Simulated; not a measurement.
Structures of equal composition on the (111) surface of fcc Rh: a pseudomorphic layer of Cr in the host's stacking; a pseudomorphic layer of Cr in the other hollow. The slabs share one bottom face, and each structure is named by its start. These are constructed structures in small cells; real faces may alloy, dewet or reconstruct in larger ones, and not all known structures of the face are among them. Slabs of about 11 Å, Fermi-Dirac smearing of 0.1 eV. Bottom of the slabs: a bare face, its two planes held. Relaxed from the named starts with such symmetry as they have, on meshes of like density; energies extrapolated to zero smearing; spin only where a row says so; no spin-orbit coupling, no U. Brackets mark spin-polarised runs. Both lost their starting moments and ended non-magnetic; antiferromagnetic orders within the Cr layer need a larger cell than this 1x1 one and were not tried, though they may lie lower and change the energy difference.

All values below come from PBE (plane waves to 420 eV, PAW).

Q: Order them by energy per 1x1 cell (lowest first) at the level PBE.

A: a pseudomorphic layer of Cr in the other hollow (0.000 eV [spin start, ended non-magnetic]), a pseudomorphic layer of Cr in the host's stacking (0.069 eV [spin start, ended non-magnetic])
